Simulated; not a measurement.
## PBE-D3(BJ) against PBEsol-D3(BJ): ZrS2, two layers a cell, second turned by 180° and shifted by a/√3 one way, start P6_3mc

Base system: ZrS₂ in the CdI2 type structure (space group P-3m1, No. 164; a = 3.635 Å, c = 5.720 Å; layered, stacked along the Cartesian z axis).

(Cell as relaxed with PBE-D3(BJ).)

Levels (PAW): PBE-D3(BJ) (420 eV, no SOC); PBEsol-D3(BJ) (420 eV, spin-orbit coupling left out).

Each level relaxes its own structure.

```csv
base,PBE-D3(BJ),PBEsol-D3(BJ)
volume per atom,21.81 Å³,20.47 Å³
lattice parameter a,3.635 Å,3.578 Å
band gap,0.66 eV,0.29 eV
```

Modification: the layers are restacked (two layers a cell, second turned by 180° and shifted by a/√3 one way, start P6_3mc; a/√3 is a third of the long diagonal of a hexagonal layer's cell, and shifts in brackets are in units of the in-plane vectors) and relaxed.

```csv
quantity,PBE-D3(BJ),PBEsol-D3(BJ)
"gap character (in this cell's own zone, which can be folded)","indirect, Γ → M","indirect, Γ → M"
shift of the gap caused by the change,+0.15 eV,+0.17 eV
```

The two agree on the gap character. Neither level is exact; PBEsol-D3(BJ) is the comparison here, not a measurement.

No phonon test of stability was made. ZrS₂ is a semiconductor, and semilocal functionals such as these two underestimate its gap. Labels are those of the standard path for the cell's own space group.
